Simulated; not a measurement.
An F-capped Si nanowire along [110], 8 atoms a period besides the caps, relaxed period 3.945 Å, atoms relaxed at each strain.

```tsv
strain	energy (meV a period)	axial force (nN)
-0.015	+21.1	-1.13
+0.015	+19.4	+1.04
```

Computed with PBE (plane waves to 420 eV, PAW). Mesh 1×1×8. No spin polarisation. It repeats along c; a and b span vacuum. An idealised model, cut from the bulk lattice. It keeps the symmetry and period of its start, so it need not be a minimum against all distortions. Buckling under compression is shut out by symmetry and the short period. Energies are free energies at a Fermi–Dirac width of 0.02 eV, from the unstrained cell.

Largest distance between nuclei across the axis 8.9 Å.

Task: Work out the axial stiffness dF/dε in two ways, and what it means for a modulus.

Result: From the forces: (+1.04 − (-1.13))/0.030 = 72.3 nN. From the energies: (E₊ + E₋)/(ε² c) = 0.0405 eV/(0.015² × 3.945 Å) = 45.63 eV/Å = 73.1 nN. The two agree to within 2 %. A modulus needs an area, which is a convention at this size: a disc as wide as the nuclei (8.9 Å) gives 116 GPa, one 2.5 Å wider 71 GPa.
